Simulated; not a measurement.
(AlP)4/(MgS)4 wurtzite (10-10) superlattice on AlP (AlP and MgS held in this type, which need not be the stable form), space group Pmc2_1.

The geometry comes from a PBE relaxation.

```yaml
crystal:
  lattice:
    - [3.88801, 0.00000, 0.00000]
    - [0.00000, 6.38198, 0.00000]
    - [0.00000, 0.00000, 27.93448]
  atoms:
    - { symbol: Al, position: [0.00000, 0.99612, 0.00331] }
    - { symbol: P, position: [0.00000, 0.36431, 0.00295] }
    - { symbol: Al, position: [0.50000, 0.48177, 0.04310] }
    - { symbol: P, position: [0.50000, 0.85849, 0.04080] }
    - { symbol: Al, position: [0.50000, 0.98588, 0.12157] }
    - { symbol: P, position: [0.50000, 0.36031, 0.12363] }
    - { symbol: Al, position: [0.00000, 0.48506, 0.16348] }
    - { symbol: P, position: [0.00000, 0.85999, 0.16156] }
    - { symbol: Al, position: [0.00000, 0.98506, 0.24198] }
    - { symbol: P, position: [0.00000, 0.35999, 0.24390] }
    - { symbol: Al, position: [0.50000, 0.48588, 0.28389] }
    - { symbol: P, position: [0.50000, 0.86031, 0.28183] }
    - { symbol: Al, position: [0.50000, 0.98177, 0.36236] }
    - { symbol: P, position: [0.50000, 0.35849, 0.36466] }
    - { symbol: Al, position: [0.00000, 0.49612, 0.40215] }
    - { symbol: P, position: [0.00000, 0.86431, 0.40251] }
    - { symbol: Mg, position: [0.00000, 0.00093, 0.48654] }
    - { symbol: S, position: [0.00000, 0.39028, 0.48295] }
    - { symbol: Mg, position: [0.50000, 0.51400, 0.52894] }
    - { symbol: S, position: [0.50000, 0.89524, 0.53399] }
    - { symbol: Mg, position: [0.50000, 0.01197, 0.61732] }
    - { symbol: S, position: [0.50000, 0.39573, 0.61281] }
    - { symbol: Mg, position: [0.00000, 0.51224, 0.65870] }
    - { symbol: S, position: [0.00000, 0.89569, 0.66292] }
    - { symbol: Mg, position: [0.00000, 0.01224, 0.74676] }
    - { symbol: S, position: [0.00000, 0.39569, 0.74254] }
    - { symbol: Mg, position: [0.50000, 0.51197, 0.78814] }
    - { symbol: S, position: [0.50000, 0.89573, 0.79265] }
    - { symbol: Mg, position: [0.50000, 0.01400, 0.87652] }
    - { symbol: S, position: [0.50000, 0.39524, 0.87147] }
    - { symbol: Mg, position: [0.00000, 0.50093, 0.91892] }
    - { symbol: S, position: [0.00000, 0.89028, 0.92251] }
```

All values below come from HSE06 (plane waves to 420 eV, PAW). Spin–orbit coupling is left out. Its k-point mesh 4×3×1, Fermi–Dirac width 0.01 eV. HSE06 ran on meshes of its own (4×3×1); its edges and gaps are taken over the mesh and over extra points off it, mostly where PBE has its edges.

Task: List the levels next to the gap at (0.000, 0.000, 0.500) of this cell's own (folded) zone, from the top of the valence band (the table ends after a fixed count of bands, which can cut a degenerate set).

Result: 
```csv
band,E − E_v (eV)
v4,-0.407
v3,-0.249
v2,-0.129
v1,0.000
c1,2.865
c2,3.115
c3,3.161
c4,3.512
```
